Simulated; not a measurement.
## Mg2Ge under a change: strain tensor (xx, yy, zz, yz, xz, xy) = (+0.86, −1.56, +0.35, +0.71, −0.09, −1.27) %

Consider Mg2Ge in the anti-fluorite structure (space group Fm-3m, No. 225; a = 6.421 Å). Axes: x, y, z lie along the cube axes.

It is then changed as follows: the symmetric strain tensor [0.0086 -0.0127 -0.0009; -0.0127 -0.0156 0.0070; -0.0009 0.0070 0.0035], atoms relaxed at fixed cell.

Computed with plane-wave PAW DFT at the PBE level (unnamed code 420 eV), without spin-orbit coupling. k-mesh 9×9×9 (Γ-centred); smearing 0.05 eV (Fermi–Dirac).

The space group becomes P-1 (No. 2) (base: Fm-3m (No. 225)) and the shortest interatomic distance shrinks by 0.0310 Å to 2.750 Å. The energy grows by 4.4 meV/atom and the band gap goes from 0.17 eV to zero. The stress (xx, yy, zz, yz, xz, xy; compression positive) is (-0.6, 1.5, -0.2, -0.6, 0.1, 1.0) GPa (rough).

A case with no gap was solved on a k-mesh chosen for an insulator, which is coarse for it. Without a gap, meshes like the base's 9×9×9 leave anisotropic stresses uncertain by several tenths of a GPa, and small strain energies with them. Stability against distortions was not tested. All final runs are without spin polarisation. The zero or small gap of Mg2Ge can change with the level of theory.
